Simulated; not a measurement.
System: LiAlO₂ (R-3m, No. 166, 4 atoms in the cell; start mp-8001; a measured phase of this formula has another space group). Method: r²SCAN+rVV10 (plane waves, PAW).

Run with plane-wave cutoff 500 eV, 16×16×16 k mesh, Fermi–Dirac smearing 0.05 eV, scalar-relativistic PAW data made under PBE.

Cell (relaxed at this level):

```yaml
crystal:
  lattice:
    - [1.39601, 0.80599, 4.70092]
    - [-1.39601, 0.80599, 4.70092]
    - [0.00000, -1.61198, 4.70092]
  atoms:
    - { symbol: Li, position: [0.00000, 0.00000, 0.00000] }
    - { symbol: Al, position: [0.50000, 0.50000, 0.50000] }
    - { symbol: O, position: [0.23876, 0.23876, 0.23876] }
    - { symbol: O, position: [0.76124, 0.76124, 0.76124] }
```

Task: Give the computed band gap.

Result: 
band gap: 7.51 eV (on the SCF k mesh)

Note: the relaxation could not lower the start's symmetry, so the cell can be a saddle point above a distorted one.

Computed values are for the static lattice.

It cost very roughly 110 core-seconds of CPU time.

A start named mp-… is a Materials Project structure, which need not be a measured phase.
